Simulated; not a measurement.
Sensitivity of a calculation on SnO₂ (P4_2/mnm, 6 atoms in the cell) to its settings

```xyz
6
Lattice="4.7105 0.0000 0.0000 0.0000 4.7105 0.0000 0.0000 0.0000 3.1709" Properties=species:S:1:pos:R:3 pbc="T T T"
Sn     2.3553     2.3553     1.5855
Sn     0.0000     0.0000     0.0000
O      0.9140     3.7965     1.5855
O      3.7965     0.9140     1.5855
O      3.2692     3.2692     0.0000
O      1.4413     1.4413     0.0000
```

Base run A: HSE06, PAW files made with PBE, self-consistent single point.

Its settings: basis.ecutwfc = 420 eV; kpoints.mp_grid.grid = 3 3 5; hamiltonian.xc = hse06; hamiltonian.pseudopotentials = {kind: paw} (the program's default PAW files); scf.occupations.method = gaussian; scf.occupations.width = 0.01 eV.

The starting cell comes from a database of computed structures (which also holds hypothetical and non-ambient phases and stackings), without a prior relaxation at this level. Its lattice was rescaled by a random factor within 2.5 % of one. In the base run, with a pressure of about 5 GPa the cell is away from its equilibrium volume at this level. The program's pressure includes its estimate of the finite-basis (Pulay) stress.

ΔF is the free energy per atom less that of run A. A dash stands where there is no value to compare (another energy zero or no entropy term, no result, no spin, no clean gap, or a mesh too coarse for one). Absolute energies have different zeros for different potentials, functionals, Hubbard and dispersion terms and are not compared across them.

```tsv
run	change	ΔF (meV/atom)	pressure (GPa)	largest force (eV/Å)	gap on the mesh (eV)
A	base	0.00	5.39	0.051	3.226
B	hamiltonian.xc: hse06 → pbe [PBE]	–	14.68	0.143	1.449
C	hamiltonian.xc: hse06 → pbe0 [PBE0]	–	5.31	0.054	3.956
D	kpoints.mp_grid.shift: default → 0.5 0.5 0.5	-1.01	5.43	0.050	5.040
E	scf.convergence.dr2_threshold: default (1e-07 eV) → 0.001 eV	0.00	5.38	0.051	3.226
F	scf.mixing.preconditioner: default (the program chose none) → ldos	0.00	5.39	0.051	3.226
G	scf.exx.singularity: default → regularized	–	5.38	0.051	3.226
```

Run C against A: The pressure hardly changes (5.39 to 5.31 GPa), the largest force hardly changes (0.051 to 0.054 eV/Å) and the gap on the mesh goes from 3.226 to 3.956 eV.

Run B against A: The pressure goes from 5.39 to 14.68 GPa, the largest force goes from 0.051 to 0.143 eV/Å and the gap on the mesh goes from 3.226 to 1.449 eV.

Run D against A: The free energy drops by 1.0 meV/atom, the pressure hardly changes (5.39 to 5.43 GPa), the largest force moves little (0.051 to 0.050 eV/Å) and the gap on the mesh goes from 3.226 to 5.040 eV. This rise is no change of the material's gap: the shifted mesh leaves out Γ, where rutile SnO₂ has its direct gap.

Keys are those of the program.
